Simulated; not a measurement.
Consider Cu in the fcc (Cu type) structure (space group Fm-3m, No. 225; a = 3.5638 Å). Axes: x, y, z lie along the cube axes.

All numbers come from PBEsol, no spin-orbit coupling.

For the base:

* **Shortest interatomic distance**: 2.520 Å
* **Pressure**: 0.0 GPa

It is then changed as follows: uniaxial strain ε_zz = +1.31 %, all other strain components held at zero, atoms relaxed at fixed cell.

**Question.** Estimate the effect on the energy relative to the base.

**Answer.** The energy rises by 1.3 meV/atom.

**Question.** How does this affect the pressure?

**Answer.** The pressure (mean of the normal stresses, compression positive) goes from zero to -2.1 GPa.

Without a gap, meshes like the base's 22×22×22 leave anisotropic stresses uncertain by several tenths of a GPa, and small strain energies with them. No phonon test of stability was made. The final runs are not spin-polarised.
